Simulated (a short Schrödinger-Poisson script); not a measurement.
System: MOS inversion layer, Al2O3 on p-type In0.53Ga0.47As, at 400 K.

| layer | material | thickness (nm) | Na (cm⁻³) |
|---|---|---|---|
| 1 | Al2O3 | 3 | - |
| 2 | In0.53Ga0.47As | 380 | 1.1e18 |

Constants are typed, rounded textbook-type inputs, not results; the design itself was drawn at random and stands for no fabricated device. Al2O3: permittivity 9, conduction-band edge (eV) 3.16, gap (eV) 6.8, electron mass (mₑ) 0.3. In0.53Ga0.47As: permittivity 13.9, conduction-band edge (eV) 0, gap (eV) 0.74, Nv at 300 K (cm⁻³) 7.7e18.

Channel valleys (confinement mass, in-plane density-of-states mass, number): Γ 0.041, 0.041, 1. At the gate the conduction-band edge of layer 1 lies 3.4 eV − eVg above the Fermi level of the channel; the field vanishes at the back. Gaps are held at their typed values at every temperature. Mesh 0.03 nm at interfaces.

From a short Schrödinger-Poisson script (our own, NumPy): 1D Poisson equation in equilibrium, electrons quantum, Hartree (BenDaniel-Duke, 12 states a valley, the channel's in-plane mass for all, wave functions free to enter the dielectric), parabolic valleys, classical holes, full ionisation, no traps, pinning or gate leakage.

The same stack at other levels of the model or other numerical settings:

```csv
run,sheet density of all electrons at Vg = 1.15 V (cm⁻²),sheet density of all electrons at Vg = 0.55 V (cm⁻²),capacitance at Vg = 1.15 V (μF/cm²),centroid of the channel electrons at Vg = 1.15 V (nm),rough cost against the base
base,2.94e12,1.59e10,1.21,2.78,about 1
"electrons treated as classical, Boltzmann",7.66e12,2.79e11,2.38,0.53,0.06
"electrons treated as classical, Fermi-Dirac",3.23e12,1.55e11,1.20,2.20,0.3
"electrons treated as quantum, Hartree plus LDA exchange-correlation",3.09e12,1.74e10,1.23,2.74,2
mesh six times as coarse,2.91e12,1.46e10,1.20,2.81,0.3
one subband a valley,2.91e12,1.58e10,1.18,2.70,0.7
```

The classical rows ignore confinement, and Boltzmann statistics overrate the density once the band edge passes the Fermi level.
